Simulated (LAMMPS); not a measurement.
Consider a melt made from ZnS (zinc blende), 4096 atoms, at 1800 K and 0 GPa, brought to that temperature within a few picoseconds in molecular dynamics.

Method: classical MD, pair style sw, file CdTeZnSeHgS0.sw, run in LAMMPS.

### Question
Give number structure factor against q (1/Å) as the simulation yields it.

### Answer
State found: liquid.
| q (1/Å) | number structure factor |
|---|---|
| 0.6800 | 0.061 |
| 0.8800 | 0.076 |
| 1.080 | 0.105 |
| 1.280 | 0.156 |
| 1.480 | 0.271 |
| 1.680 | 0.486 |
| 1.880 | 0.753 |
| 2.080 | 0.958 |
| 2.280 | 1.04 |
| 2.480 | 1.04 |
| 2.680 | 1.07 |
| 2.880 | 1.14 |
| 3.080 | 1.24 |
| 3.280 | 1.27 |
| 3.480 | 1.21 |
| 3.680 | 1.06 |
| 3.880 | 0.916 |
| 4.080 | 0.818 |
| 4.280 | 0.785 |
| 4.480 | 0.811 |
| 4.680 | 0.881 |
| 4.880 | 0.968 |
| 5.080 | 1.05 |
| 5.280 | 1.10 |
| 5.480 | 1.13 |
| 5.680 | 1.12 |
| 5.880 | 1.08 |
| 6.080 | 1.04 |
| 6.280 | 0.991 |
| 6.480 | 0.952 |
| 6.680 | 0.926 |
| 6.880 | 0.920 |
| 7.080 | 0.933 |
| 7.280 | 0.960 |
| 7.480 | 0.991 |
| 7.680 | 1.02 |
| 7.880 | 1.04 |
| 8.080 | 1.05 |
| 8.280 | 1.05 |
| 8.480 | 1.03 |
| 8.680 | 1.02 |
| 8.880 | 0.998 |
| 9.080 | 0.982 |
| 9.280 | 0.970 |
| 9.480 | 0.965 |
| 9.680 | 0.968 |
| 9.880 | 0.978 |
| 10.08 | 0.993 |
| 10.28 | 1.01 |
| 10.48 | 1.02 |
| 10.68 | 1.02 |
| 10.88 | 1.02 |
| 11.08 | 1.02 |
| 11.28 | 1.01 |
| 11.48 | 0.998 |
| 11.68 | 0.988 |
| 11.88 | 0.984 |

Caution: at ambient pressure real ZnS sublimes or decomposes before or as it melts, so this liquid is the model's. Caution: this liquid lies under the melting point of about 2210 K that CdTeZnSeHgS0.sw gives, so it is undercooled.
